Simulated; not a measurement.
Subject: the energy change on adding H to slab B from H2 (gas). Reaction: cell B + 1/2 H2 (gas) → cell A. Negative: the products are lower in energy.

Cell A: a slab of Ir (fcc, Fm-3m) cut along (111), 6 atoms, hexagonal cell of 2.74 Å (6.5 Å²), symmetry P3m1, 9.9 Å thick under 16 Å of vacuum, in-plane vectors held at the crystal's; planes from bottom to top: Ir × 5 | H, its two faces unlike (dipole correction applied); added, foreign or displaced atoms, above the top plane: H bound to 3 Ir at 1.89 Å; against B it holds H more, on a cell with one atom a plane; spin state with PBE: run without spin, k-point mesh 19×19×1.
```
CELL_PARAMETERS angstrom
      2.73774     0.00000     0.00000
      1.36887     2.37095     0.00000
      0.00000     0.00000    25.84911
ATOMIC_POSITIONS crystal
  Ir 0.66667 0.66667 0.31051
  Ir 0.00000 0.00000 0.39519
  Ir 0.33333 0.33333 0.48115
  Ir 0.66667 0.66667 0.56731
  Ir 0.00000 0.00000 0.65427
  H  0.33333 0.33333 0.69429
```

Cell B: a slab of Ir (fcc, Fm-3m) cut along (111), 5 atoms, hexagonal cell of 2.74 Å (6.5 Å²), symmetry P-3m1, 8.8 Å thick under 16 Å of vacuum, in-plane vectors held at the crystal's; planes from bottom to top: Ir × 5; all atoms within 0.5 Å of the crystal's sites, so no reconstruction; spin state with PBE: run without spin, k-point mesh 19×19×1.
```xyz
5
Lattice="2.7377 0.0000 0.0000 1.3689 2.3710 0.0000 0.0000 0.0000 24.9414" Properties=species:S:1:pos:R:3 pbc="T T T"
Ir     2.7377     1.5806     8.0511
Ir     0.0000     0.0000    10.2405
Ir     1.3689     0.7903    12.4707
Ir     2.7377     1.5806    14.7009
Ir     0.0000     0.0000    16.8903
```

Reference: an isolated H2 molecule (singlet) in a box of 11 × 11 × 13 Å.

Computed with an electronic-structure code (plane waves, PAW), the program's default PAW set, cutoff 420 eV, 500 eV for r2SCAN. The structures are at rest with PBE, within the held lattices; other levels are single points on them. Neutral cells; Fermi-Dirac smearing of at most 0.10 eV in the solids, energies taken to zero width. The lattices are those relaxed with PBE, so at other levels the solids can be strained, which adds to the spread. A dispersion term (D3(BJ), or D4 for r2SCAN) was computed beside these levels and is taken off wherever the name lacks it. Nuclei at rest; no vibrational terms. The structures are the rest points that the relaxations reached, not proven lowest. Spin-orbit coupling is left out. No correction for cell size. Cell A has symmetry P3m1 and got no random move, so less symmetric positions, which may lie lower, weren't tried.

Task: What is the computed value (PBE)?

Result: -0.35 eV, for cell B + 1/2 H2 (gas) → cell A.

Task: What do the other levels give, and how wide is the spread?

Result: 
```tsv
Functional	value (eV)	less PBE
r2SCAN	-0.41	-0.06
```

The levels span 0.06 eV, from r2SCAN (-0.41) to PBE (-0.35).

The program is a quantum-chemistry and plane-wave code.
